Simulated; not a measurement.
The reference is TlCl in the CsCl type structure (space group Pm-3m, No. 221; a = 3.9001 Å). Axes: x, y, z lie along the cube axes.

All numbers come from PBE, PAW, 420 eV (no spin-orbit coupling).

Base values:

The band gap is 2.20 eV.

It is then changed as follows: a pure shear with ε_xy = ε_yx = 0.0143; the atoms relax in the strained cell.

### Question
What does the calculation give for the stress, energy relative to the base and band gap after the change?

### Answer
The stress (xx, yy, zz, yz, xz, xy; compression positive) comes out as (0.02, 0.02, 0.03, 0.00, 0.00, -0.15) GPa; the energy rises by 0.4 meV/atom; the band gap is nearly the same (2.20 eV against 2.19 eV).

With Tl present, leaving out spin-orbit coupling can change the band edges. Stability against distortions was not tested.
